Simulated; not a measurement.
Band offsets of CdTe less CdSe at a (001) junction, both in the zinc blende type (CdSe held in this type, which need not be the stable form) on the lattice of CdSe strained by +2 %, plain interfaces, from a 6/6 superlattice relaxed at PBE. Every level ran on that geometry; hybrids on coarser meshes.

Methods: PBE (plane waves to 420 eV, PAW); r2SCAN (plane waves to 500 eV, PAW); HSE06 (plane waves to 420 eV, PAW); HSE06 with spin-orbit coupling (plane waves to 420 eV, PAW). Geometries and values that name no level are of the first. Values not marked SOC have no spin–orbit coupling. Its k-point mesh 5×5×1, Fermi–Dirac width 0.01 eV. HSE06 ran on meshes of its own (5×5×3, 4×4×1, 4×4×3); its edges and gaps are taken over the mesh and over extra points off it, mostly where PBE has its edges.

| level | valence offset (eV) | conduction offset (eV) | alignment |
|---|---|---|---|
| PBE | +0.48 | +0.63 | type III |
| r2SCAN | +0.53 | +0.70 | type II |
| HSE06 edges, PBE line-up | ? | ? | ? |
| HSE06 | ? | ? | – |
| HSE06+SOC | ? | ? | ? |

Question: Some entries are withheld; supply them.

Answer: 
- HSE06 edges, PBE line-up, valence offset (eV): +0.57
- HSE06 edges, PBE line-up, conduction offset (eV): +0.65
- HSE06 edges, PBE line-up, alignment: type II
- HSE06, valence offset (eV): +0.61
- HSE06, conduction offset (eV): +0.69
- HSE06+SOC, valence offset (eV): +0.80
- HSE06+SOC, conduction offset (eV): +0.68
- HSE06+SOC, alignment: type II

Against the last row, PBE's valence offset differs by -0.32 eV and its conduction offset by -0.05 eV (PBE less that row); the type changes from type III to type II.
